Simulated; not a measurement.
Take C in the diamond structure (space group Fd-3m, No. 227) as the base.

```
C
1.0
    0.00000     1.77690     1.77690
    1.77690     0.00000     1.77690
    1.77690     1.77690     0.00000
C
2
Direct
  0.00000   0.00000   0.00000
  0.25000   0.25000   0.25000
```

Cartesian axes are those of the cell as printed.

All numbers come from PBEsol/PAW, no spin-orbit coupling.

It is then changed as follows: tensor shear ε_xy = +1.43 % (engineering shear γ = 0.0286), atoms relaxed at fixed cell.

Predict the stress tensor and what it implies for the stiffness.

Stress of the strained cell less that of the base (GPa, compression positive):
```
   0.55  -16.41    0.00
 -16.41    0.55    0.00
   0.00    0.00    0.05
```

Then −Δσ/γ with γ = 2ε = 0.0286 gives secant stiffness values (nonlinear terms included at this strain): C66 ≈ 574 GPa.

As a check, the harmonic strain energy −½ V₀ Δσ:ε is 8.2 meV/atom; the computed energy rise is 8.2 meV/atom.

No phonon test of stability was made.
